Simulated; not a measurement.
By hand: formation energy of the neutral 4 O_i + 4 V_O in HfO2 (Pca2₁)

Subject: the formation energy of the neutral 4 O_i + 4 V_O in HfO2 (Pca2₁). Reaction: 16 HfO2 (Pca2₁) → cell A.

A: a supercell of 48 sites of HfO2 (Pca2₁) with four empty O sites amid 3 Hf; four times O off the lattice sites (3 Hf at 2.06–2.18 Å); the closest two of these centres are 1.3 Å apart, the farthest 3.0 Å; spin state with PBE: run without spin.

Method: PAW, neutral cells at 0 K with nuclei at rest, on structures from PBE. The program runs with its default PAW set. Other levels take these structures. The lattices are those relaxed with PBE, so at other levels the solids can be strained. Larger cells are relaxed from a start prepared with the learned potential CHGNet, on a coarser mesh till forces fall under 0.03 eV/Å, which some starts already meet. A dispersion term (D3(BJ), or D4 for r2SCAN) was computed beside these levels and is taken off wherever the name lacks it. Spin-orbit coupling is left out. The cell is small for its defects, so this is an ordered compound on the host's lattice rather than an isolated defect. No atom is added or removed: the vacancies and interstitials lie close together and amount to oxygen atoms shifted within the lattice, not to separated Frenkel pairs. Cell A has symmetry Pc and got no random move, so less symmetric positions, which may lie lower, weren't tried.

Total energies of the cells in eV, at zero smearing width. They compare only within one column; the weights balance every element.

```csv
cell,atoms,weight,r2SCAN
A: HfO2:4 O_i + 4 V_O,48,+1,-270021.73716
HfO2 (Pca2₁),48,−1,-270021.72255
```

r2SCAN: (-270021.73716) − (-270021.72255) = -0.015 eV. The rearranged oxygen lattice is thus about level with the host in energy; this is not the cost of making separated Frenkel pairs.
